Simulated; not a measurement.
## O2 on the 1x1 (100) surface of beta Ga2O3 (cut with top plane Ga + 2 O), one in a 2x1 cell, started at the site 'top O #2'

Host crystal: beta Ga2O3, with a band gap (PBE, scalar-relativistic without spin-orbit coupling).

Level of theory: PBE with D3(BJ) dispersion (plane waves to 420 eV, PAW).

Slab: 42 atoms, 10.2 Å thick at the start under the adsorbate (thin: gaps and levels are the slab's own); k 3x4x1, smearing 0.01 eV, dipole-corrected; 20 atoms held, the rest relaxed; no symmetry held; spin-polarised from one start with parallel moments (other orders not tried), ending with about 2.0 μB a cell; orders that need a larger cell were not tried, no spin-orbit, no U. At the end no host atom lies within bonding distance. In D3-corrected PBE it is, or lies within 0.03 eV of, the lowest of the starts that converged.

```json
{
  "adsorption energy against O2(g)": "-0.11 eV",
  "change_of_the_step_from_the_bottom_to_the_top_vacuum_level_against_the_clean_slab": "-0.12 eV",
  "energy_released_by_relaxation": "3.03 eV",
  "height of the binding atom over the mean of the host atoms within 0.3 Å of the top one": "3.108 Å",
  "magnetic_moment_of_the_cell": "2.00 μB",
  "nearest_host_atoms_of_the_binding_atom": "O at 3.25 Å, O at 3.42 Å, Ga at 3.44 Å",
  "largest_move_of_a_host_atom": "0.07 Å",
  "note": "in the relaxation the adsorbate left its starting site by 1.2 Å",
  "cost": "roughly 110 core-minutes"
}
```

A negative adsorption energy means that the adsorbate is more stable on the surface than in its reference.
